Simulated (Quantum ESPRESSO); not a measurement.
Worked example: self-consistent single point of Ni3OF5 (Pmn2_1, 18 atoms in the cell) in Quantum ESPRESSO.

Computed with PBEsol, PSlibrary PAW (PBE) pseudopotentials (plane waves; Quantum ESPRESSO).

The change in words: lattice scaled by 1.015; ecutwfc: 55 Ry → 33 Ry; ecutrho: 330 Ry → 198 Ry. Reference geometry:
```yaml
crystal:
  lattice:
    - [3.09386, 0.00000, 0.00000]
    - [0.00000, 4.69570, 0.00000]
    - [0.00000, 0.00000, 14.08703]
  atoms:
    - { symbol: Ni, position: [0.00000, 0.76325, 0.00270], spin: 2.0 }
    - { symbol: Ni, position: [0.50000, 0.23675, 0.50270], spin: 2.0 }
    - { symbol: Ni, position: [0.00000, 0.73865, 0.33388], spin: 2.0 }
    - { symbol: Ni, position: [0.50000, 0.26135, 0.83388], spin: 2.0 }
    - { symbol: Ni, position: [0.00000, 0.76521, 0.66276], spin: 2.0 }
    - { symbol: Ni, position: [0.50000, 0.23479, 0.16276], spin: 2.0 }
    - { symbol: O, position: [0.50000, 0.94850, 0.60069] }
    - { symbol: O, position: [0.00000, 0.05150, 0.10069] }
    - { symbol: F, position: [0.50000, 0.94260, 0.26938] }
    - { symbol: F, position: [0.00000, 0.05740, 0.76938] }
    - { symbol: F, position: [0.50000, 0.94892, 0.93321] }
    - { symbol: F, position: [0.00000, 0.05108, 0.43321] }
    - { symbol: F, position: [0.00000, 0.44176, 0.23027] }
    - { symbol: F, position: [0.50000, 0.55824, 0.73027] }
    - { symbol: F, position: [0.00000, 0.44665, 0.56516] }
    - { symbol: F, position: [0.50000, 0.55335, 0.06516] }
    - { symbol: F, position: [0.00000, 0.45378, 0.90193] }
    - { symbol: F, position: [0.50000, 0.54622, 0.40193] }
```
(The spins are starting values, not results.)

Reference input (self-consistent single point, DFT, PBEsol, plane waves, PSlibrary PAW (PBE) pseudopotentials): ecutwfc = 55 Ry; ecutrho = 330 Ry; occupations = smearing; smearing = fermi-dirac; degauss = 0.000734986 Ry; nspin = 2; input_dft = pbesol; K_POINTS = automatic 5 3 1 0 0 0; conv_thr = 1e-10 Ry; mixing_beta = 0.3. This run's input differs from it in these lines:

```diff
@@ -10,9 +10,9 @@
  ibrav = 8
- A = 3.09386000
- B = 4.69570000
- C = 14.08703000
+ A = 3.14026800
+ B = 4.76613600
+ C = 14.29833500
  nat = 18
  ntyp = 3
- ecutwfc = 55
- ecutrho = 330
+ ecutwfc = 33
+ ecutrho = 198
  occupations = 'smearing'
```

Output (repeated stretches shortened):

```
     Self-consistent Calculation

     iteration #  1     ecut=    33.00 Ry     beta= 0.30

     total energy              =   -1768.24769702 Ry
     estimated scf accuracy    <       1.77209073 Ry

     total magnetization       =    13.56 Bohr mag/cell
     absolute magnetization    =    13.56 Bohr mag/cell

     iteration #  2     ecut=    33.00 Ry     beta= 0.30

     total energy              =   -1767.91522766 Ry
     estimated scf accuracy    <       6.45774182 Ry

     total magnetization       =     6.81 Bohr mag/cell
     absolute magnetization    =     6.82 Bohr mag/cell

     iteration #  3     ecut=    33.00 Ry     beta= 0.30

   [... lines left out ...]
     atom   8 (R=0.258)  charge=  5.2050  magn=  0.7414
     atom   9 (R=0.269)  charge=  6.5559  magn=  0.1495
     atom  10 (R=0.269)  charge=  6.5559  magn=  0.1495
     atom  11 (R=0.269)  charge=  6.5589  magn=  0.1535
     atom  12 (R=0.269)  charge=  6.5589  magn=  0.1535
     atom  13 (R=0.269)  charge=  6.5569  magn=  0.1367
     atom  14 (R=0.269)  charge=  6.5569  magn=  0.1367
     atom  15 (R=0.269)  charge=  6.5558  magn=  0.1667
     atom  16 (R=0.269)  charge=  6.5558  magn=  0.1667
     atom  17 (R=0.269)  charge=  6.5591  magn=  0.1341
     atom  18 (R=0.269)  charge=  6.5591  magn=  0.1341
     End of self-consistent calculation

     the Fermi energy is     4.7139 ev

!    total energy              =   -1768.73237279 Ry
     estimated scf accuracy    <          4.2E-11 Ry
     smearing contrib. (-TS)   =      -0.00000001 Ry
     internal energy E=F+TS    =   -1768.73237278 Ry

     total magnetization       =    14.00 Bohr mag/cell
     absolute magnetization    =    14.12 Bohr mag/cell

     convergence has been achieved in  25 iterations

     Forces acting on atoms (cartesian axes, Ry/au):

     atom    1 type  1   force =     0.00000000    0.02793135    0.03450086
     atom    2 type  1   force =     0.00000000   -0.02793135    0.03450086
     atom    3 type  1   force =     0.00000000    0.00165692   -0.00384457
     atom    4 type  1   force =     0.00000000   -0.00165692   -0.00384457
   [... lines left out ...]

     Total force =     0.099261     Total SCF correction =     0.000016

          total   stress  (Ry/bohr**3)                   (kbar)     P=     -313.38
  -0.00220007   0.00000000   0.00000000         -323.64        0.00        0.00
   0.00000000  -0.00209090   0.00000000            0.00     -307.58        0.00
   0.00000000   0.00000000  -0.00209992            0.00        0.00     -308.91

   JOB DONE.
```

The run converged in 25 iterations. Against the reference run the free energy rises by 259 meV/atom, the pressure goes from -7.96 to -31.34 GPa, the largest force goes from 1.350 to 1.277 eV/Å, the gap on the mesh goes from 0.159 to 0.255 eV and the size of the net moment stays at 0.78 μB/atom. Most of the rise in energy and of the change in pressure is basis-set error (for the pressure, Pulay stress) from the low cutoff of 33 Ry, not the response to the small expansion.

The starting cell comes from a database of computed structures (which also holds hypothetical and non-ambient phases and stackings), without a prior relaxation at this level. For this run, on top of that: lattice scaled by 1.015. The magnetic order is the one reached from the typed start; others were not searched systematically. Forces in this geometry exceed 1 eV/Å.

Cost on one core of a shared machine: roughly 6 min.
